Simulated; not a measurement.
Consider VN in the rock salt structure (space group Fm-3m, No. 225; a = 4.116 Å; ferromagnetic; relaxed with 0.1 eV smearing). Axes: x, y, z lie along the cube axes.

Level of theory: Kohn–Sham DFT with the r2SCAN functional, run with PAW and 500 eV plane waves, no SOC.

Strains are applied to the cell and any free atomic positions relax; under biaxial strain the out-of-plane vector relaxes too; under stress the whole cell relaxes.

One change was made to it. Results:

| quantity | base | after |
|---|---|---|
| shortest interatomic distance | 2.058 Å | 2.054 Å |
| largest site moment | 0.65 μB | 0.62 μB |
| energy relative to the base (free energy F) | 0 meV/atom | +0.1 meV/atom |

**Question.** Which change produced these results?
A) uniaxial strain ε_yy = +2.91 %
B) uniaxial strain ε_xx = +1.66 %
C) biaxial strain −4.84 %, plane normal [001], relaxed out of plane
D) uniaxial strain ε_xx = +3.99 %
E) uniaxial stress, 1 GPa compression along x

**Answer.** E, uniaxial stress, 1 GPa compression along x. For comparison, the energy relative to the base in the other runs: biaxial strain −4.84 %, plane normal [001], relaxed out of plane gives +97 meV/atom; uniaxial strain ε_xx = +3.99 % gives +15 meV/atom; uniaxial strain ε_yy = +2.91 % gives +8.3 meV/atom; uniaxial strain ε_xx = +1.66 % gives +2.9 meV/atom.

Other magnetic orders, which the real material may have, were not ruled out. Beyond what the load breaks, stability against distortions was not tested. Seeded moments were not kept for the base and biaxial strain −4.84 %, plane normal [001], relaxed out of plane.
